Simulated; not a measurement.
Consider a (0001) superlattice of 6 layers of MgO and 6 of ZnO (both in the wurtzite type), in-plane lattice that of GaN strained by +1 %; the cell holds Mg6O12Zn6 (MgO held in this type, which need not be the stable form). Offsets are the edge of ZnO less that of MgO.

Levels used, each named beside its values: PBE (plane waves to 420 eV, PAW); HSE06 (plane waves to 420 eV, PAW); HSE06 with spin-orbit coupling (plane waves to 420 eV, PAW). Geometries and values that name no level are of the first. Values not marked SOC have no spin–orbit coupling; PBE gaps are too small against experiment. Its k-point mesh 9×9×1, Fermi–Dirac width 0.01 eV. HSE06 ran on meshes of its own (6×6×1, 9×9×4); its edges and gaps are taken over the mesh and over extra points off it, mostly where PBE has its edges.

Problem. Predict its period, gap and band alignment.

Solution. The period is 31.71 Å and the in-plane lattice vector comes out as 3.250 Å. The strain of bulk ZnO held on this lattice, in plane and along the normal is -0.89 %, then +0.81 % and the PBE gap of the superlattice over the mesh and listed points off it is 1.05 eV. The slope of the mean potential energy in MgO is +2.6 MV/cm × e. The slope of the mean potential energy in ZnO comes out as -2.3 MV/cm × e and the HSE06 gap of the superlattice over the mesh and listed points off it is 2.65 eV. The HSE06+SOC gap of the superlattice over the mesh and listed points off it comes out as 2.64 eV and the valence offset, ZnO less MgO (PBE) comes out as +1.14 eV. The valence offset, ZnO less MgO (HSE06 edges on the PBE line-up) is +1.11 eV and the conduction offset, ZnO less MgO (HSE06 edges on the PBE line-up) comes out as -1.72 eV. The alignment (HSE06 edges on the PBE line-up) is type I (straddling).
